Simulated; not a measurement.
Take ZrN in the rock salt structure (space group Fm-3m, No. 225; a = 4.5947 Å) as the base. Axes: x, y, z lie along the cube axes.

Method: PBE (PAW; 420 eV plane waves; no spin-orbit coupling).

One change was made to it: a (001) slab was cut, with 15 Å of vacuum, and its atoms were relaxed with the in-plane cell held at the bulk's. Results:

```csv
quantity,base,after
excess energy per area of both faces (slab less bulk energy over the cell's area: twice a surface energy) (uncertain by up to 0.09 J/m²),–,2.7 J/m²
thickness between the outermost nuclei,–,4.75 Å
layer's space group (with vacuum),–,P4/mmm (No. 123)
shortest interatomic distance,2.297 Å,2.161 Å
```

**Question.** How many atomic layers does the slab have?
A. 3 layers
B. 5 layers
C. 6 layers

**Answer.** A, 3 layers. For comparison, the excess energy per area of both faces in the other runs: 6 layers gives 2.7 J/m²; 5 layers gives 2.8 J/m².

The excess energy carries the mismatch between the slab's and the bulk's meshes. No symmetry-breaking start was tried, so stability is untested.
